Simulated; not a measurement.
S on the 1x1 (111) surface of fcc Cu, one in a 1x1 cell, started at the site 'hollow Cu-Cu-Cu over Cu at depth 2.1 Å'

Method: PBE (plane waves to 420 eV, PAW).

Slab: 5 atoms, 6.2 Å thick at the start under the adsorbate (thin: gaps and levels are the slab's own); k 12x12x1, smearing 0.1 eV, dipole-corrected; 2 atoms held, the rest relaxed; start symmetry kept, larger cells not searched; spin-polarised, no spin-orbit, no U, no dispersion correction. The starting moment vanished. At the end it is bonded to 3 Cu. In PBE this state lies 0.09 eV over the lowest of the starts that converged ('top Cu').

| Item | Value |
|---|---|
| adsorption energy against ⅛ S8(g) | 0.46 eV |
| work function of the top face | 4.70 eV |
| change of the work function | -0.075 eV |
| change of the step from the bottom to the top vacuum level, against the clean slab | -0.15 eV |
| energy released by relaxation | 0.035 eV |
| height of the binding atom over the mean of the host atoms within 0.3 Å of the top one | 3.913 bohr |
| magnetic moment of the cell | 0.00 μB |
| nearest host atoms of the binding atom | Cu at 2.55 Å, Cu at 4.15 Å, Cu at 6.41 Å |
| largest move of a host atom | 0.02 Å |
| cost | around 50 core-seconds (rough) |

A negative adsorption energy means that the adsorbate is more stable on the surface than in its reference.
